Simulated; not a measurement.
**Response to strain in PbSe**

The parent structure is PbSe in the rock salt structure (space group Fm-3m, No. 225).

```
PbSe
1.0
    0.00000     3.10889     3.10889
    3.10889     0.00000     3.10889
    3.10889     3.10889     0.00000
Pb Se
1 1
Cartesian
  0.00000   0.00000   0.00000
  3.10889   3.10889   3.10889
```

Cartesian axes are those of the cell as printed.

Strains are applied to the cell and any free atomic positions relax; under biaxial strain the out-of-plane vector relaxes too.

Computed with PBE, without spin-orbit coupling.

Notes on the quantities. energy relative to the base: free energy F.

| change | shortest interatomic distance | gap character | energy relative to the base |
|---|---|---|---|
| base | 5.875 bohr | – | 0 meV/atom |
| biaxial strain −2.08 %, plane normal [111], relaxed out of plane | 5.835 bohr | indirect, T → L | +5.8 meV/atom |
| biaxial strain −1.25 %, plane normal [111], relaxed out of plane | 5.851 bohr | indirect, T → L | +2.1 meV/atom |
| biaxial strain −0.83 %, plane normal [111], relaxed out of plane | [?] | indirect, T → L | +0.9 meV/atom |
| biaxial strain −0.42 %, plane normal [111], relaxed out of plane | 5.867 bohr | indirect, T → L | +0.2 meV/atom |
| biaxial strain +0.42 %, plane normal [111], relaxed out of plane | 5.883 bohr | indirect, L → T | +0.2 meV/atom |
| biaxial strain +0.83 %, plane normal [111], relaxed out of plane | 5.891 bohr | indirect, L → T | +0.9 meV/atom |
| biaxial strain +1.25 %, plane normal [111], relaxed out of plane | 5.899 bohr | indirect, L → T | +2.0 meV/atom |
| biaxial strain +2.08 %, plane normal [111], relaxed out of plane | 5.916 bohr | indirect, L → T | +5.5 meV/atom |
| biaxial strain +2.50 %, plane normal [111], relaxed out of plane | 5.925 bohr | indirect, L → T | +7.8 meV/atom |

### Question
What belongs in the blanks?

### Answer

- biaxial strain −0.83 %, plane normal [111], relaxed out of plane, shortest interatomic distance: 5.859 bohr

With Pb present, leaving out spin-orbit coupling can change the band edges. No phonon test of stability was made. Labels are those of the standard path for the cell's own space group.
